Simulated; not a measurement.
Start of a relaxation of (AlAs)14/(InAs)2 zinc blende (001) superlattice on InAs:

```
CELL_PARAMETERS angstrom
      4.37775     0.00000     0.00000
      0.00000     4.37775     0.00000
      0.00000     0.00000    43.96710
ATOMIC_POSITIONS crystal
  Al 0.00000 0.00000 0.00000
  As 0.50000 0.00000 0.03070
  Al 0.50000 0.50000 0.06139
  As 0.00000 0.50000 0.09209
  Al 0.00000 0.00000 0.12278
  As 0.50000 0.00000 0.15348
  Al 0.50000 0.50000 0.18417
  As 0.00000 0.50000 0.21487
  Al 0.00000 0.00000 0.24556
  As 0.50000 0.00000 0.27626
  Al 0.50000 0.50000 0.30695
  As 0.00000 0.50000 0.33765
  Al 0.00000 0.00000 0.36834
  As 0.50000 0.00000 0.39904
  Al 0.50000 0.50000 0.42973
  As 0.00000 0.50000 0.46043
  Al 0.00000 0.00000 0.49112
  As 0.50000 0.00000 0.52182
  Al 0.50000 0.50000 0.55251
  As 0.00000 0.50000 0.58321
  Al 0.00000 0.00000 0.61390
  As 0.50000 0.00000 0.64460
  Al 0.50000 0.50000 0.67529
  As 0.00000 0.50000 0.70599
  Al 0.00000 0.00000 0.73668
  As 0.50000 0.00000 0.76738
  Al 0.50000 0.50000 0.79807
  As 0.00000 0.50000 0.82877
  In 0.00000 0.00000 0.86390
  As 0.50000 0.00000 0.89904
  In 0.50000 0.50000 0.93417
  As 0.00000 0.50000 0.96930
```

The numbers are results of PBE (plane waves to 420 eV, PAW), not measurements. No spin–orbit coupling. Its k-point mesh 7×7×1, Fermi–Dirac width 0.01 eV.

Held fixed: cell quantities a, b, angles; free forces relaxed under 0.02 eV/Å.

**Question.** What does it relax into, and how much energy is released?

**Answer.** The energy falls by 0.109 eV, and the end has space group P-4m2, which the start had and the run cannot lower.

```
CELL_PARAMETERS angstrom
      4.37775     0.00000     0.00000
      0.00000     4.37775     0.00000
      0.00000     0.00000    42.90370
ATOMIC_POSITIONS crystal
  Al 0.00000 0.00000 0.00141
  As 0.50000 0.00000 0.03199
  Al 0.50000 0.50000 0.06256
  As 0.00000 0.50000 0.09317
  Al 0.00000 0.00000 0.12374
  As 0.50000 0.00000 0.15433
  Al 0.50000 0.50000 0.18491
  As 0.00000 0.50000 0.21550
  Al 0.00000 0.00000 0.24608
  As 0.50000 0.00000 0.27668
  Al 0.50000 0.50000 0.30726
  As 0.00000 0.50000 0.33786
  Al 0.00000 0.00000 0.36845
  As 0.50000 0.00000 0.39904
  Al 0.50000 0.50000 0.42963
  As 0.00000 0.50000 0.46022
  Al 0.00000 0.00000 0.49081
  As 0.50000 0.00000 0.52140
  Al 0.50000 0.50000 0.55199
  As 0.00000 0.50000 0.58258
  Al 0.00000 0.00000 0.61317
  As 0.50000 0.00000 0.64375
  Al 0.50000 0.50000 0.67434
  As 0.00000 0.50000 0.70491
  Al 0.00000 0.00000 0.73551
  As 0.50000 0.00000 0.76609
  Al 0.50000 0.50000 0.79666
  As 0.00000 0.50000 0.82679
  In 0.00000 0.00000 0.86310
  As 0.50000 0.00000 0.89904
  In 0.50000 0.50000 0.93497
  As 0.00000 0.50000 0.97128
```
